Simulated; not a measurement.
Start of a relaxation of Pb(Se,Te) alloy cell Pb4SeTe3 (rock salt start), prepared with a machine-learned potential:

```yaml
crystal:
  lattice:
    - [0.00004, 6.48577, 6.48450]
    - [6.48574, -0.00004, 6.48457]
    - [6.48563, 6.48574, 0.00008]
  atoms:
    - { symbol: Pb, position: [0.00032, 0.00065, 0.01809] }
    - { symbol: Pb, position: [0.99928, 0.99784, 0.48862] }
    - { symbol: Pb, position: [0.98973, 0.49217, 0.00558] }
    - { symbol: Pb, position: [0.00717, 0.50676, 0.48957] }
    - { symbol: Pb, position: [0.49771, 0.99418, 0.00920] }
    - { symbol: Pb, position: [0.50768, 0.00761, 0.49584] }
    - { symbol: Pb, position: [0.49652, 0.49918, 0.01389] }
    - { symbol: Pb, position: [0.49664, 0.50138, 0.48207] }
    - { symbol: Te, position: [0.25130, 0.25006, 0.24834] }
    - { symbol: Te, position: [0.25253, 0.25158, 0.74951] }
    - { symbol: Se, position: [0.25057, 0.75043, 0.25501] }
    - { symbol: Te, position: [0.24882, 0.74977, 0.75102] }
    - { symbol: Se, position: [0.74649, 0.24803, 0.24619] }
    - { symbol: Te, position: [0.75233, 0.25134, 0.74643] }
    - { symbol: Te, position: [0.75407, 0.75107, 0.25227] }
    - { symbol: Te, position: [0.74990, 0.75025, 0.75290] }
```

These are PBE (plane waves to 420 eV, PAW) values and carry that method's errors. Scalar-relativistic, without spin–orbit coupling. Its k-point mesh 4×4×4, Fermi–Dirac width 0.01 eV.

Held fixed: nothing of the cell; free forces relaxed under 0.03 eV/Å.

Question: What does it relax into, and how much energy is released?

Answer: The energy falls by 0.059 eV, and the end has space group P1.

```yaml
crystal:
  lattice:
    - [-0.02557, 6.50468, 6.51561]
    - [6.48282, -0.00241, 6.49245]
    - [6.48102, 6.47973, -0.00061]
  atoms:
    - { symbol: Pb, position: [0.98857, 0.01148, 0.01120] }
    - { symbol: Pb, position: [0.98861, 0.01145, 0.49014] }
    - { symbol: Pb, position: [0.98825, 0.48654, 0.01298] }
    - { symbol: Pb, position: [0.99898, 0.49783, 0.50197] }
    - { symbol: Pb, position: [0.48825, 0.98655, 0.01298] }
    - { symbol: Pb, position: [0.49901, 0.99784, 0.50195] }
    - { symbol: Pb, position: [0.48862, 0.51144, 0.01116] }
    - { symbol: Pb, position: [0.48853, 0.51152, 0.49008] }
    - { symbol: Te, position: [0.25844, 0.24875, 0.24647] }
    - { symbol: Te, position: [0.25843, 0.24874, 0.74685] }
    - { symbol: Se, position: [0.26159, 0.74756, 0.24564] }
    - { symbol: Te, position: [0.25767, 0.74877, 0.74705] }
    - { symbol: Se, position: [0.76159, 0.24755, 0.24567] }
    - { symbol: Te, position: [0.75766, 0.24877, 0.74706] }
    - { symbol: Te, position: [0.75844, 0.74875, 0.24647] }
    - { symbol: Te, position: [0.75844, 0.74874, 0.74686] }
```
